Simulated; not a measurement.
AlN: holes 2.0×10^22 cm⁻³

Consider AlN in the zinc blende structure (space group F-43m, No. 216; a = 4.378 Å).

Now apply this change: hole doping at 2.0×10^22 cm⁻³ (0.419 per cell), with a uniform compensating background at fixed cell and a 300 K Fermi–Dirac width.

The values are results of an electronic-structure code, PBEsol, PAW, cutoff 420 eV, no spin-orbit coupling, not measurements. Settings: 30×30×30 k-points, 0.0259 eV Fermi–Dirac smearing, no spin polarisation (holes this dense in N 2p bands may order magnetically, which was not tried).

```json
[
 {"quantity": "gap between the host's bands", "base": "3.19 eV", "changed": "3.97 eV", "shift": "+0.78 eV"},
 {"quantity": "gap character", "base": "indirect, Γ → X", "changed": "indirect, Γ → X", "shift": "–"},
 {"quantity": "valley order (the lowest conduction-band minima on the path, energy above the VBM, named in the base's zone)", "base": "X along ⟨100⟩ 3.19 eV; Γ 4.06 eV", "changed": "X along ⟨100⟩ 3.97 eV; Γ 4.52 eV", "shift": "–"},
 {"quantity": "Fermi level relative to the doped band's edge (positive inside the band; to 0.05 eV)", "base": "–", "changed": "+0.40 eV", "shift": "–"}
]
```

Carriers are added with a uniform compensating background; total energy and stress of such cells depend on the potential's zero and are not compared; many-body gap narrowing is missing at this level. Whether these cells are dynamically stable was not tested. This is not the structure that AlN has at room temperature and ambient pressure.
